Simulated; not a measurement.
A (111) superlattice of 4 double layers of BP and 5 of GaN (both in the zinc blende type), in-plane lattice that of BP; the cell holds B4P4Ga5N5 (GaN held in this type, which need not be the stable form). The layers are 10.5 Å (BP) and 13.1 Å (GaN) thick, and the averaged potential energy of an electron has a slope of -2.9 MV/cm × e in BP.

All values below come from PBE (plane waves to 420 eV, PAW). Spin–orbit coupling is left out. Its k-point mesh 9×9×1, Fermi–Dirac width 0.01 eV. The superlattice has no gap at this level (its bands just overlap), so the slopes are those left after free charge has screened them.

Q: What slope would periodicity ask of GaN if the potential steps at the two interfaces cancelled, and what drop builds up across BP?

A: The potential must return over a period, so the slope in GaN would be −(-2.9) × 10.5 / 13.1 = +2.3 MV/cm × e if the steps at the two interfaces cancelled. The supercell shows +4.6, so they don't cancel: one interface is joined by Ga–P bonds, the other by B–N bonds. The drop across BP is 0.31 eV.
